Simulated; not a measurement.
The parent structure is CsSnI$_{3}$ in the cubic perovskite structure (space group Pm-3m, No. 221).

```yaml
crystal:
  lattice:
    - [6.03051, 0.00000, 0.00000]
    - [0.00000, 6.03051, 0.00000]
    - [0.00000, 0.00000, 6.03051]
  atoms:
    - { symbol: Cs, position: [0.00000, 0.00000, 0.00000] }
    - { symbol: Sn, position: [0.50000, 0.50000, 0.50000] }
    - { symbol: I, position: [0.50000, 0.00000, 0.50000] }
    - { symbol: I, position: [0.00000, 0.50000, 0.50000] }
    - { symbol: I, position: [0.50000, 0.50000, 0.00000] }
```

Cartesian axes are those of the cell as printed.

Method: LDA (plane waves to 420 eV, PAW, no spin-orbit coupling).

Before the change:

```
Property                        Result
-----------------------------  -------
Shortest interatomic distance  3.015 Å
```

Modification: tensile biaxial strain of 1.00 % in the plane normal to [111], as in epitaxy on a mismatched substrate; the out-of-plane cell vector and the atoms relax.

Q: How does this affect the energy relative to the base?

A: The energy grows by 0.6 meV/atom.

Q: How does this affect the shortest interatomic distance?

A: The shortest interatomic distance increases by 0.007 Å, from 3.015 Å to 3.022 Å.

No phonon test of stability was made. The final runs are not spin-polarised. Many cubic perovskites are stable only at high temperature; tilts and polar distortions were not tested.

The program is a quantum-chemistry and plane-wave code.
